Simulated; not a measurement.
The parent structure is BaSnO3 in the cubic perovskite structure (space group Pm-3m, No. 221).

```xyz
5
Lattice="4.1219 0.0000 0.0000 0.0000 4.1219 0.0000 0.0000 0.0000 4.1219" Properties=species:S:1:pos:R:3 pbc="T T T"
Ba     0.0000     0.0000     0.0000
Sn     2.0609     2.0609     2.0609
O      0.0000     2.0609     2.0609
O      2.0609     2.0609     0.0000
O      2.0609     0.0000     2.0609
```

Levels (PAW): PBEsol (420 eV, no spin-orbit coupling); r2SCAN (500 eV, no SOC); HSE06 (420 eV, no spin-orbit coupling).

At the geometry relaxed with PBEsol, these levels gave the following band gaps, in shuffled order: (a) 1.65 eV, (b) 2.60 eV, (c) 0.86 eV.

**Question.** Match each gap to its level.

**Answer.** (a) r2SCAN; (b) HSE06; (c) PBEsol.

Single points use the geometry relaxed with PBEsol. HSE06 was sampled on its mesh, a few special points and the semilocal edge points, so its gap is an upper bound. No phonon test of stability was made.
